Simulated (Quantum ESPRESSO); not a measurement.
Worked example: self-consistent single point of NaBr (I4mm, 2 atoms in the cell) in Quantum ESPRESSO.

Method of the run: PBE, PseudoDojo standard norm-conserving (PBE) pseudopotentials (plane waves; Quantum ESPRESSO).

The change in words: lattice scaled by 0.98; K_POINTS: automatic 5 5 5 0 0 0 → automatic 11 11 11 0 0 0. Reference geometry:
```yaml
crystal:
  lattice:
    - [2.10016, -2.10016, 2.97008]
    - [2.10016, 2.10016, 2.97008]
    - [-2.10016, -2.10016, 2.97008]
  atoms:
    - { symbol: Na, position: [0.01683, 0.99158, 0.99158] }
    - { symbol: Br, position: [0.00000, 0.50000, 0.50000] }
```

Reference input (self-consistent single point, DFT, PBE, plane waves, PseudoDojo standard norm-conserving (PBE) pseudopotentials): ecutwfc = 90 Ry; occupations = smearing; smearing = fd; degauss = 0.00147 Ry; potentials = {Na: Na.upf, Br: Br.upf}; K_POINTS = automatic 5 5 5 0 0 0; conv_thr = 1e-11 Ry; mixing_beta = 0.4. This run's input differs from it in these lines:

```diff
@@ -11,3 +11,3 @@
    ibrav = 7,
-   celldm(1) = 7.9374550901,
+   celldm(1) = 7.7787073246,
    celldm(3) = 1.414213562373,
@@ -31,3 +31,3 @@
 K_POINTS automatic
-5 5 5  0 0 0
+11 11 11  0 0 0
```

Output (repeated stretches shortened):

```
     Self-consistent Calculation

     iteration #  1     ecut=    90.00 Ry     beta= 0.40

---- Real-time Memory Report at c_bands before calling an iterative solver
           253 MiB given to the printing process from OS
           220 MiB allocation reported by mallinfo(arena+hblkhd)
------------------

     Threshold (ethr) on eigenvalues was too large:
     Diagonalizing with lowered threshold

---- Real-time Memory Report at c_bands before calling an iterative solver
           259 MiB given to the printing process from OS
           225 MiB allocation reported by mallinfo(arena+hblkhd)
------------------

   [... lines left out ...]

---- Real-time Memory Report at c_bands before calling an iterative solver
           278 MiB given to the printing process from OS
           240 MiB allocation reported by mallinfo(arena+hblkhd)
------------------

     total energy              =    -123.12410367 Ry
     estimated scf accuracy    <          1.1E-11 Ry

     iteration # 10     ecut=    90.00 Ry     beta= 0.40

---- Real-time Memory Report at c_bands before calling an iterative solver
           280 MiB given to the printing process from OS
           241 MiB allocation reported by mallinfo(arena+hblkhd)
------------------
     End of self-consistent calculation

     the Fermi energy is     4.0067 ev

!    total energy              =    -123.12410367 Ry
     estimated scf accuracy    <          9.8E-13 Ry
     smearing contrib. (-TS)   =       0.00000000 Ry
     internal energy E=F+TS    =    -123.12410367 Ry

     convergence has been achieved in  10 iterations

     Forces acting on atoms (cartesian axes, Ry/au):

     atom    1 type  1   force =    -0.00232616    0.00232616    0.00000000
     atom    2 type  2   force =     0.00232616   -0.00232616    0.00000000

     Total force =     0.004652     Total SCF correction =     0.000002

          total   stress  (Ry/bohr**3)                   (kbar)     P=       27.46
   0.00018781  -0.00000334  -0.00000000           27.63       -0.49       -0.00
  -0.00000334   0.00018781  -0.00000000           -0.49       27.63       -0.00
  -0.00000000  -0.00000000   0.00018447           -0.00       -0.00       27.14

   JOB DONE.
```

The run converged in 10 iterations. Against the reference run the free energy rises by 17.7 meV/atom, the pressure goes from 1.08 to 2.75 GPa, the largest force goes from 0.065 to 0.085 eV/Å and the gap on the mesh goes from 4.205 to 4.396 eV.

The starting cell has typed, rounded lattice constants, without a prior relaxation at this level. Its lattice was rescaled by up to half a per cent. One atom was moved a little off its site on purpose. For this run, on top of that: lattice scaled by 0.98.

Cost on one core of a shared machine: roughly 80 s.
